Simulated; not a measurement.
beta Ga2O3: the defect Sn on the Ga site (broken-bond start)

These are PBE, PAW (plane waves to 420 eV) values and carry that method's errors. The supercell holds 120 host sites (1×3×2 repeats of a cell of 20 atoms), with a 2×2×2 shifted k-point sampling for the final energies. Sites at the start: the Ga(1) site; started 0.95 Å off site, one bond broken. Charged cells carry a point-charge image correction with potential alignment at far atoms. Dielectric constants: PBE linear response of the host. Host gap at this level: 2.01 eV. Finite-size and sampling errors can reach tenths of an eV here. Levels are measured in PBE's own, too narrow, gap. Spin–orbit coupling is left out. Each state is the lowest found from its start.

Formation energies E_f are given with the Fermi level at the valence-band maximum. Chemical conditions: O-rich (Δμ(Ga) = -4.56 eV, Δμ(Sn) = -4.88 eV, bounded by SnO2 (Pnnm); only phases computed here count, gases as isolated molecules at 0 K). Reference phases: Ga: alpha gallium, Sn: beta tin.

Charges with a result: +1, 0, −1. Others weren't obtained, and one of them could lie lower, also by skipping a charge.

```
charge         moment (μB)  point group  largest move off a lattice site (Å)  image correction with alignment (eV)  E_f, O-rich (eV)
------  ------------------  -----------  -----------------------------------  ------------------------------------  ----------------
+1      not spin-polarised           Cs                                 0.12                                  0.25              0.37
0*                quenched           Cs                                 0.14                                     –                 –
−1†     not spin-polarised            –                                 0.18                                 -0.03                 –
```

* At this level the carrier isn't localised at the defect: at charge 0 electrons occupy the conduction band. Such a state is shallow or no state of the defect, and this cell gives it no level.

† Not settled in this cell, so no level is given: charge −1: carriers not clearly localised, level within 0.1 eV of a band edge or past it.

Point groups are those of the whole cell at tolerances of 0.03 and 0.1 Å ("near" where only the looser one holds); none is given for unsettled states.

Starting moments that weren't kept: charge 0 began with 1 μB and ended with 0.0.

Not the lowest form: the same atoms on another site or from another start ended lower, by 0.92 eV at charge +1; by 0.69 eV at charge −1.

Flagged in the runs: a host whose relaxation on this sampling wasn't shown to rest, a strain field that reaches the edge of the cell.
